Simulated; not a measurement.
Take Bi₂Te₃ in the Bi2Te3 type structure (space group R-3m, No. 166; a = 4.3945 Å, c = 31.3843 Å (hexagonal axes)) as the base.

All numbers come from r2SCAN+rVV10, no spin-orbit coupling.

Each stacking is fully relaxed; shifts [u, v] are in units of the layer's in-plane vectors (at 120° in hexagonal layers), while a₁, a₂ are such vectors taken at 60°. In the base each five-atom layer is shifted from the one before by −(a₁+a₂)/3; the stackings listed below are hypothetical.

One change was made to it. Results:

```csv
quantity,base,after
"gap character (in this cell's own zone, which can be folded)",direct at Γ,"indirect, T–H₂ (25 % along) → Γ"
band gap,0.68 eV,1.01 eV
shortest interatomic distance,306.1 pm,305.4 pm
```

Task: What was done to the base?
(A) one layer a cell, next layer shifted by (a₁+a₂)/3, start R-3m
(B) two layers a cell, second turned by 180° and shifted by (a₁+a₂)/3, start P6_3mc
(C) two layers a cell, second shifted by (a₁+a₂)/3, start P-3m1
(D) one layer a cell, next layer shifted by [0, 0], start P-3m1

Result: A, one layer a cell, next layer shifted by (a₁+a₂)/3, start R-3m. This shift is opposite to the base's and puts Te directly over Te across every van der Waals gap, so the layers sit further apart. For comparison, the band gap in the other runs: two layers a cell, second shifted by (a₁+a₂)/3, start P-3m1 gives 0.84 eV; one layer a cell, next layer shifted by [0, 0], start P-3m1 gives 0.87 eV; two layers a cell, second turned by 180° and shifted by (a₁+a₂)/3, start P6_3mc gives 0.78 eV.

Spin-orbit coupling, missing from the scalar runs, can matter with Bi and Te. Whether these cells are dynamically stable was not tested. k-point labels follow each cell's own Brillouin zone.
